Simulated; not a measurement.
A 47-atom cell of Ru vacancy + Pd on the Ru site in hcp Ru, charge 0, off equilibrium (a step of a relaxation). Computed with PBE, PAW (plane waves to 420 eV). 4×4×4 shifted k-points, no spin polarisation. The relaxation began from host sites. No random moves were made, so the site's symmetry is held.

```
47
Lattice="8.164 0.000 0.000 0.000 9.427 0.000 0.000 0.000 8.586" Properties=species:S:1:pos:R:3 pbc="T T T"
Pd     0.000     3.143     3.220
Ru     1.361     0.786     3.220
Ru     1.361     3.928     1.073
Ru     0.000     1.571     5.366
Ru     0.000     3.143     7.513
Ru     1.361     0.786     7.513
Ru     1.361     3.928     5.366
Ru     0.000     6.284     1.073
Ru     0.000     7.856     3.220
Ru     1.361     5.500     3.220
Ru     1.361     8.641     1.073
Ru     0.000     6.284     5.366
Ru     0.000     7.856     7.513
Ru     1.361     5.500     7.513
Ru     1.361     8.641     5.366
Ru     2.721     1.571     1.073
Ru     2.721     3.143     3.220
Ru     4.082     0.786     3.220
Ru     4.082     3.928     1.073
Ru     2.721     1.571     5.366
Ru     2.721     3.143     7.513
Ru     4.082     0.786     7.513
Ru     4.082     3.928     5.366
Ru     2.721     6.284     1.073
Ru     2.721     7.856     3.220
Ru     4.082     5.500     3.220
Ru     4.082     8.641     1.073
Ru     2.721     6.284     5.366
Ru     2.721     7.856     7.513
Ru     4.082     5.500     7.513
Ru     4.082     8.641     5.366
Ru     5.443     1.571     1.073
Ru     5.443     3.143     3.220
Ru     6.803     0.786     3.220
Ru     6.803     3.928     1.073
Ru     5.443     1.571     5.366
Ru     5.443     3.143     7.513
Ru     6.803     0.786     7.513
Ru     6.803     3.928     5.366
Ru     5.443     6.284     1.073
Ru     5.443     7.856     3.220
Ru     6.803     5.500     3.220
Ru     6.803     8.641     1.073
Ru     5.443     6.284     5.366
Ru     5.443     7.856     7.513
Ru     6.803     5.500     7.513
Ru     6.803     8.641     5.366
```

Q: Which atoms (counted from 1) feel the largest forces, and how much energy is released by the end of this relaxation?

A: 
```csv
atom,Fx,Fy,Fz,size (eV/Å)
Pd1,0.00,-0.48,-0.47,0.67
Ru7,0.08,0.10,0.59,0.60
Ru39,-0.08,0.10,0.59,0.60
Ru6,-0.52,0.18,-0.04,0.55
Ru38,0.52,0.18,-0.04,0.55
Ru5,0.00,-0.54,-0.07,0.54
```
Relaxation lowers the energy by 0.14 eV.
